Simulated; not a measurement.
The reference is Cs₂AgBiBr₆ (space group Fm-3m, No. 225; a = 11.4770 Å). Axes: x, y, z lie along the cube axes.

Level of theory: DFT with PBE, PAW potentials and a 420 eV plane-wave cutoff, no SOC.

Modification: the symmetric strain tensor [0.0135 -0.0064 -0.0034; -0.0064 -0.0015 0.0110; -0.0034 0.0110 -0.0073], atoms relaxed at fixed cell.

**Question.** How does this affect the largest internal atomic displacement?

**Answer.** The largest internal atomic displacement amounts to 0.032 Å.

**Question.** How does this affect the valley order?

**Answer.** The valley order (the lowest conduction-band minima on the path, energy above the VBM, named in the base's zone) comes out as L along [11-1] 1.26 eV; L along [1-11] 1.26 eV; L along [111] 1.28 eV; L along [1-1-1] 1.30 eV.

**Question.** How does this affect the stress?

**Answer.** The stress (xx, yy, zz, yz, xz, xy; compression positive) is (-0.25, -0.02, 0.07, -0.15, 0.04, 0.08) GPa.

With Bi present, leaving out spin-orbit coupling can change the band edges. The levels and masses belong to the bands next to the band gap. Whether these cells are dynamically stable was not tested.
